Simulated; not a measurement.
Start of a relaxation of Cu-slab on hBN (a run towards one local minimum of the spacing) (facing atoms over hollows or bridges; layers strained to one cell):

```xyz
6
Lattice="2.5088 0.0000 0.0000 -1.2544 2.1727 0.0000 0.0000 0.0000 27.2830" Properties=species:S:1:pos:R:3 pbc="T T T"
B      0.0000     1.4485     9.0000
N      1.2544     0.7242     9.0000
Cu     0.0000     0.0000    12.1000
Cu     0.0000     1.4485    14.1611
Cu     1.2544     0.7242    16.2223
Cu     0.0000     0.0000    18.2834
```

Calculation: PBE+D3(BJ) (plane waves to 420 eV, PAW). Spin–orbit coupling is left out. Its k-point mesh 21×21×1, Fermi–Dirac width 0.05 eV. A dipole correction is on.

Held fixed: the whole cell; x and y of atoms 5, 6 are held; free forces relaxed under 0.012 eV/Å.

Problem. What does it relax into, and how much energy is released?

Solution. The energy falls by 0.008 eV, and the end has space group P3m1, which the start had and the run cannot lower; the largest move of an atom within the cell is 0.129 Å (N2).

```xyz
6
Lattice="2.5088 0.0000 0.0000 -1.2544 2.1727 0.0000 0.0000 0.0000 27.2830" Properties=species:S:1:pos:R:3 pbc="T T T"
B      0.0000     1.4485     8.8796
N      1.2544     0.7242     8.8710
Cu     0.0000     0.0000    12.1389
Cu     0.0000     1.4485    14.2209
Cu     1.2544     0.7242    16.2843
Cu     0.0000     0.0000    18.3720
```
